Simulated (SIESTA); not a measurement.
A user runs SIESTA on Ba₂Zn₇F₁₈ (P1, 27 atoms in the cell) and asks whether the run is sound. The aim is a self-consistent single point with DFT, GGA PBEsol, numerical atomic orbitals DZP, PseudoDojo PBEsol standard norm-conserving potentials (rewritten from UPF to PSML).

Cell that was meant: a = 7.0287 Å, b = 7.3059 Å, c = 7.5035 Å, α = 94.22°, β = 92.95°, γ = 116.29°.

Part of the input:

```
XC.authors                   PBEsol
PAO.BasisSize                DZP
PAO.EnergyShift              0.01 Ry
MeshCutoff                   300 eV
%block kgrid.MonkhorstPack
    3   0   0  0.0
    0   3   0  0.0
```

Output, abridged:

```
reinit: Reading from file input.fdf

reinit: System Name: Ba2Zn7F18
reinit: System Label: ba2zn7f18

   [... lines left out ...]
       -3.236058    6.550111    0.000000
       -0.386479   -0.806325    7.450063

outcell: Cell vector modules (Ang)   :    7.028750    7.305890    7.503530
outcell: Cell angles (23,13,12) (deg):     94.2167     92.9524    116.2915
outcell: Cell volume (Ang**3)        :    342.9941
new_DM -- step:     1
Initializing Density Matrix...

Attempting to read DM from file... Failed...
DM filled with atomic data:

InitMesh: MESH = 18 x 20 x 24 = 8640
InitMesh: Mesh cutoff (required, used) =    22.050    22.751 Ry

stepf: Fermi-Dirac step function
        iscf     Eharris(eV)        E_KS(eV)     FreeEng(eV)     dDmax    Ef(eV) dHmax(eV)
   scf:    1   -53428.777115   -53741.400212   -53741.400212  6.939762  5.421144 78.795380
   scf:    2   -54265.403686   -54134.248790   -54134.248879  4.505746  3.111626 39.787305
   scf:    3   -54142.207526   -54184.245119   -54184.245123  3.320522  2.617441 30.444363
   scf:    4   -54184.840603   -54211.473499   -54211.473500  2.750488  2.185507 14.470770
   scf:    5   -54204.697032   -54217.549739   -54217.549858  1.828000  1.976618 12.386349
   [... 22 lines left out ...]
   scf:   28   -54222.192635   -54222.192635   -54222.192637  0.000034  1.564239  0.000053
   scf:   29   -54222.192635   -54222.192635   -54222.192637  0.000019  1.564241  0.000079
   scf:   30   -54222.192635   -54222.192635   -54222.192637  0.000017  1.564243  0.000038
   scf:   31   -54222.192635   -54222.192635   -54222.192637  0.000008  1.564243  0.000012
SCF Convergence by DM+H criterion
max |DM_out - DM_in|         :     0.0000082204
max |H_out - H_in|      (eV) :     0.0000118372
SCF cycle converged after 31 iterations

Using DM_out to compute the final energy and forces

siesta: E_KS(eV) =           -54222.1926

siesta: E_KS - E_eggbox =    -54222.1926

siesta: Atomic forces (eV/Ang):
     1    0.258417   -1.045542    0.594921
     2    0.043935    0.706442   -0.190529
     3  376.126848  383.030363  283.415246
   [... 24 lines left out ...]
   Tot -437.164239 -529.059844  113.292494
   Max  461.591902
   Res  136.711005    sqrt( Sum f_i^2 / 3N )
   Max  461.591902    constrained

Stress tensor Voigt[x,y,z,yz,xz,xy] (kbar):   -18889.37   -13987.95    -7770.81    -1693.21    -1318.26    -2188.02
   [... lines left out ...]
siesta: FreeEng =    -54222.192637
   [... lines left out ...]
siesta:    -1.365653   -8.730591   -1.056818
siesta:    -0.822795   -1.056818   -4.850158

siesta: Cell volume =        342.994141 Ang**3

siesta: Pressure (static):
siesta:                Solid            Molecule  Units
siesta:           0.09210679          0.09160417  Ry/Bohr**3
siesta:           8.45685582          8.41070716  eV/Ang**3
siesta:       13549.37679600      13475.43849271  kBar
```

Is anything amiss in this input, and did it matter?

The run is not sound. The fault is an energy in the wrong unit. SIESTA takes the 300 eV as written, which is only about 22 Ry, where 300 Ry was meant, so the real-space mesh is far too coarse. To fix it, keep the number and change the unit to Ry. The run converged in 31 iterations without an error; against the sound input the free energy falls by 32.3 eV/atom, the pressure goes from -4.77 to 1355 GPa, the largest force goes from 1.352 to 607.0 eV/Å and no clean gap remains on the mesh (levels overlap or are partly filled), against 4.36 eV before.

The sound input it was made from differs as follows (other fixes are possible):
```diff
-MeshCutoff                   300 eV
+MeshCutoff                   300 Ry
```

With that input, the run converged in 14 iterations: free energy E − TS -53350.5543 eV; top of the valence band (on the code's own zero) -6.30 eV; gap on the k-point mesh 4.36 eV; pressure -4.77 GPa; largest force (vector length) 1.352 eV/Å (DFT, GGA PBEsol, numerical atomic orbitals DZP, PseudoDojo PBEsol standard norm-conserving potentials (rewritten from UPF to PSML)).

On the sound input: the starting cell comes from a database of computed structures (which also holds hypothetical and non-ambient phases and stackings), without a prior relaxation at this level. Its atoms were displaced at random from the sites of space group no. 2. Values carry the incompleteness of an atom-centred basis. The basis of the alkali or alkaline-earth atoms may lack their empty d shell, which can raise the gap. With a pressure of about -5 GPa the cell is away from its equilibrium volume at this level. Forces in this geometry exceed 1 eV/Å.
